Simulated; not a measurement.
```yaml
crystal:
  lattice:
    - [0.00000, 4.09564, 0.00000]
    - [0.05666, 0.00000, 11.36611]
    - [11.57085, 0.00000, 0.05957]
  atoms:
    - { symbol: Bi, position: [0.75000, 0.03776, 0.16261] }
    - { symbol: Bi, position: [0.25000, 0.96589, 0.83254] }
    - { symbol: Bi, position: [0.25000, 0.53843, 0.33839] }
    - { symbol: Bi, position: [0.75000, 0.45501, 0.66250] }
    - { symbol: Bi, position: [0.25000, 0.33243, 0.00409] }
    - { symbol: Bi, position: [0.75000, 0.67895, 0.98604] }
    - { symbol: Bi, position: [0.75000, 0.82698, 0.50363] }
    - { symbol: Bi, position: [0.25000, 0.16491, 0.50893] }
    - { symbol: Se, position: [0.75000, 0.13372, 0.94290] }
    - { symbol: Se, position: [0.25000, 0.86816, 0.05223] }
    - { symbol: Se, position: [0.25000, 0.62874, 0.55876] }
    - { symbol: Se, position: [0.75000, 0.36023, 0.44418] }
    - { symbol: Se, position: [0.25000, 0.20089, 0.22135] }
    - { symbol: S, position: [0.75000, 0.81073, 0.78341] }
    - { symbol: Se, position: [0.75000, 0.70359, 0.28337] }
    - { symbol: Se, position: [0.25000, 0.29120, 0.72532] }
    - { symbol: S, position: [0.75000, 0.05220, 0.62122] }
    - { symbol: Se, position: [0.25000, 0.94148, 0.37655] }
    - { symbol: Se, position: [0.25000, 0.55887, 0.86665] }
    - { symbol: Se, position: [0.75000, 0.44986, 0.12532] }
```

Methods: PBE+D3(BJ) (plane waves to 420 eV, PAW); PBE+D3(BJ) with spin-orbit coupling (plane waves to 420 eV, PAW). Geometries and values that name no level are of the first. Values not marked SOC have no spin–orbit coupling. Its k-point mesh 6×2×2, Fermi–Dirac width 0.01 eV.

Give the composition and order of this alloy cell, and its volume, bond lengths and gap.

A 20-atom cell of Bi2(S,Se)3 started in the stibnite structure, site fractions S 0.167, Se 0.833, short-range order +0.10 in the first shell of the mixed sites (0 is random, a negative value favours unlike neighbours), space group Pm at the end.
The volume per atom is 26.93 Å³ and the Bi–Se bonds is 2.968 Å on average, from 2.756 to 3.264 (39). The Bi–S bonds is 2.781 Å on average, from 2.737 to 2.911 (6) and the check of the structure type is not passed: over a tenth of the atoms count other neighbours than the ideal type within 1.2 times their shortest bond (scaled by covalent radii), so no mixing enthalpy is given. The PBE gap over the mesh and a search of the zone is 0.91 eV. The PBE+SOC gap over the mesh and listed points off it comes out as 0.58 eV.
